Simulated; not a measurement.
A periodic model of amorphous Si48:

```xyz
48
Lattice="9.4236 0.3463 0.3230 0.3463 10.5786 0.6740 0.3230 0.6740 9.8687" Properties=species:S:1:pos:R:3 pbc="T T T"
Si     1.5139     6.0987     4.7171
Si     6.2672     2.5612     1.0156
Si     8.1179     7.8174     8.6019
Si     6.9626    11.1878     8.5630
Si     6.0312     9.0314     8.4486
Si     3.7623     2.5854     8.7591
Si     1.9676    10.4492     1.6960
Si     5.9097     6.2537     3.5022
Si     2.4202     0.7216     8.5846
Si     5.5669     1.4059     9.8136
Si     5.4031     9.3929     2.0337
Si     6.1490     9.7646     4.2835
Si     2.3738     1.7510     2.2984
Si     1.3578     3.8946     6.6858
Si     3.8693     9.2371     9.3819
Si     8.5580     7.4713     0.8779
Si     9.0880    10.7417     2.3924
Si     8.2630     2.4402     2.3167
Si     7.3656     5.8986     7.5198
Si     5.4477     7.2216     7.0434
Si     2.1423     4.2728     8.9533
Si     2.5423     8.3050     7.6770
Si     0.7477     1.8308     5.7251
Si     2.8872     6.1110     2.1959
Si     8.6859    10.5791    10.1760
Si     9.7262     9.1214     7.5830
Si     8.3542     9.0614     3.8847
Si     3.3674     4.8563     5.8620
Si     6.0748     4.7617     9.1565
Si     4.9745     1.2446     4.4904
Si     3.4703     6.2581     8.1094
Si     8.2472     6.6119     3.9081
Si     4.5756     2.6318     2.6082
Si     0.7247    10.9166     8.1546
Si     2.8988     9.0401     5.3796
Si     0.5365     5.6653     1.9500
Si     2.5891     0.8391     4.5387
Si     3.2322     8.4623     1.8705
Si     0.7005     8.3136     5.0429
Si     8.3279     2.9844     4.7523
Si     6.4741     2.1815     6.0654
Si     8.8385     5.1505     5.7833
Si     6.2246     7.2406     1.3855
Si     0.7807     3.3381     1.3322
Si     4.8087     6.5604    10.1369
Si     5.0401     3.6979     7.1843
Si     4.1524     4.6912     3.6232
Si     4.9194     7.9088     4.9011
```

These are PBE, scalar-relativistic without spin-orbit coupling (plane waves to 420 eV, PAW) values and carry that method's errors.

A CHGNet melt-quench gave the starting glass, which DFT then relaxed. The hot cell started wider than the set density and was brought back towards it in steps. It is the lowest in DFT energy of 2 quenches. It is a model cell: composition and starting density were chosen by hand, and all elements were melted together. No dispersion term was used. Its density started from a set value of 2.15 and ended at 2.29 g/cm³. The simulated quench (nominally 290 K/ps over its main leg) is rapid and tends to freeze in more defects than a deposited or slowly cooled glass has. A cell of this size samples the disorder only roughly. Volume and shape were free in the relaxation. Stress components on the final sampling reach 0.5 GPa. On a 2×2×2 Γ-centred mesh force components of up to 0.26 eV/Å stay, since the relaxation ran on one k-point at (1/4, 1/4, 1/4).

Bonds are counted up to Si-Si 2.70 Å.

Question: Give the coordination numbers, mean bond lengths and angles.

Answer: 
- Mean coordination of Si: 4.04 (1 with 3, 44 with 4, 3 with 5)
- Mean Si-Si bond: 2.393 Å (spread 0.061 Å, 97 counted)
- Bond angle at Si: mean 108.7°, spread 16.7°

Question: Which atoms depart from the most common coordination of their element?

Answer: Si1 has 3 (Si39 2.38 Å, Si28 2.51 Å, Si42 2.58 Å); Si28 has 5 (Si14 2.38 Å, Si47 2.38 Å, Si46 2.43 Å, Si1 2.51 Å, Si31 2.65 Å); Si31 has 5 (Si22 2.29 Å, Si20 2.44 Å, Si45 2.45 Å, Si21 2.53 Å, Si28 2.65 Å); Si42 has 5 (Si19 2.40 Å, Si32 2.45 Å, Si40 2.45 Å, Si14 2.47 Å, Si1 2.58 Å).
